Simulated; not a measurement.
A 16-atom cell of (Al,In)As started in the zinc blende structure, site fractions Al 0.500, In 0.500, short-range order -0.17 among the nearest mixed sites of the first mixed sublattice (0 is random, a negative value favours unlike neighbours), space group Cc at the end. The mixed sublattice has 8 sites.

The mixing enthalpy is taken against the end members in the zinc blende type, relaxed in the same cell and mesh.

Levels used, each named beside its values: PBE (plane waves to 420 eV, PAW); PBE with spin-orbit coupling (plane waves to 420 eV, PAW). Geometries and values that name no level are of the first. Values not marked SOC have no spin–orbit coupling; PBE gaps are too small against experiment. Its k-point mesh 4×4×4, Fermi–Dirac width 0.01 eV.

| cell | energy at zero smearing (eV) |
|---|---|
| AlAs | -43156.916 |
| InAs | -83635.726 |
| AlInAs2 | -63395.974 |

Task: Work out the mixing enthalpy per mixed site and the interaction parameter Ω of a regular solution.

Result: With x = 4/8 of the second end member, ΔH = [-63395.974 − 4/8 × (-43156.916) − 4/8 × (-83635.726)] / 8 = 43.4 meV against the separate end members. Ω = ΔH / x(1 − x) = 174 meV, which puts the top of the miscibility gap of this model at Ω / 2k = 1010 K.
